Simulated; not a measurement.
The parent structure is SnSe in the GeS type structure (space group Pnma, No. 62; a = 11.2300 Å, b = 4.1118 Å, c = 4.2359 Å).

Modification: O takes the place of Se on all its sites; the structure is relaxed again.

Levels (PAW, earlier PAW set): PBEsol-D3(BJ) (420 eV, scalar-relativistic without spin-orbit coupling); r2SCAN (500 eV, scalar-relativistic without spin-orbit coupling).

The geometry is relaxed with PBEsol-D3(BJ).

PBEsol-D3(BJ) lowest conduction level above the VBM at special points: Z 1.92 eV; T 1.99 eV; U 2.01 eV; Y 2.06 eV
PBEsol-D3(BJ) gap character: indirect, Γ → Y–Γ (25 % along)
PBEsol-D3(BJ) smallest direct gap: 1.74 eV

Task: Predict the lowest conduction level above the VBM at special points, gap character and smallest direct gap from r2SCAN.

Result: The lowest conduction level above the VBM at special points goes from Z 1.92 eV; T 1.99 eV; U 2.01 eV; Y 2.06 eV to Z 2.22 eV; T 2.33 eV; U 2.31 eV; Y 2.42 eV; the gap character remains indirect, Γ → Y–Γ (25 % along); the smallest direct gap goes up by 0.40 eV (1.74 eV → 2.14 eV).

Single points use the geometry relaxed with PBEsol-D3(BJ). Whether these cells are dynamically stable was not tested. As relaxed here, SnO is a hypothetical phase, not in the database extracts checked. SnO changed shape or symmetry markedly on relaxing and may have left the parent's structure type. The D3 term's C6 switches between coordination references near this geometry, which can add small steps to energies.
